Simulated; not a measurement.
The parent structure is PbTiO3 in the cubic perovskite structure (space group Pm-3m, No. 221; a = 3.9664 Å). Axes: x, y, z lie along the cube axes.

Level of theory: PBE (PAW, no SOC).

For the base:

The hole mass comes out as 0.24 mₑ along k, 0.77 mₑ across (at X). The band gap is 1.66 eV. The smallest direct gap is 1.66 eV.

The change: the cell is stretched by 2.42 % along y with no lateral relaxation, atoms relaxed at fixed cell.

**Question.** How does this affect the hole mass, stress, band gap, energy relative to the base and smallest direct gap?

**Answer.** The hole mass changes from 0.24 mₑ along k, 0.77 mₑ across (at X) to 0.69 mₑ along x, 0.83 mₑ along y, 0.24 mₑ along z (at X); the stress (xx, yy, zz, yz, xz, xy; compression positive) is (-2.70, -5.97, -2.70, 0.00, 0.00, 0.00) GPa; the band gap decreases by 0.033 eV to 1.62 eV; the energy grows by 5.9 meV/atom; the smallest direct gap shrinks by 0.03 eV, from 1.66 eV to 1.63 eV.

Spin-orbit coupling, missing from the scalar runs, can matter with Pb. The cells carry an imposed strain or load. Effective masses come from finite differences of ±0.01 Å⁻¹. Along k means along the line from Γ to the band edge. Stability against distortions was not tested. All final runs are without spin polarisation. Many cubic perovskites are stable only at high temperature; tilts and polar distortions were not tested. This is not the structure that PbTiO3 has at room temperature and ambient pressure.
